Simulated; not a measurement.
The reference is Li₂S in the anti-fluorite structure (space group Fm-3m, No. 225).

```
CELL_PARAMETERS angstrom
      0.00000     2.82746     2.82746
      2.82746     0.00000     2.82746
      2.82746     2.82746     0.00000
ATOMIC_POSITIONS crystal
  Li 0.25000 0.25000 0.25000
  Li 0.75000 0.75000 0.75000
  S  0.00000 0.00000 0.00000
```

Cartesian axes are those of the cell as printed.

Method: PBEsol (PAW; 420 eV plane waves; no SOC).

For the base:

* **Valence-band top at Γ**: 0.00, 0.00, 0.00 eV
* **Shortest interatomic distance**: 2.449 Å
* **Valley order**: X along ⟨100⟩ 3.20 eV; Γ 4.21 eV

Now apply this change: uniaxial strain ε_zz = +2.00 %, all other strain components held at zero, atoms relaxed at fixed cell.

**Question.** Predict the new valence-band top at Γ.

**Answer.** The valence-band top at Γ (three highest levels, from the VBM) becomes 0.00, 0.00, -0.07 eV (base: 0.00, 0.00, 0.00 eV).

**Question.** What happens to the stress?

**Answer.** The stress (xx, yy, zz, yz, xz, xy; compression positive) comes out as (-0.37, -0.37, -1.67, 0.00, 0.00, 0.00) GPa.

**Question.** Predict the new shortest interatomic distance.

**Answer.** The shortest interatomic distance goes up by 0.016 Å (2.449 Å → 2.465 Å).

**Question.** What happens to the valley order?

**Answer.** The valley order (the lowest conduction-band minima on the path, energy above the VBM, named in the base's zone) becomes X along [100] 3.17 eV; X along [001] 3.25 eV; Γ 4.09 eV (base: X along ⟨100⟩ 3.20 eV; Γ 4.21 eV).

The levels and masses belong to the bands next to the band gap. No phonon test of stability was made.
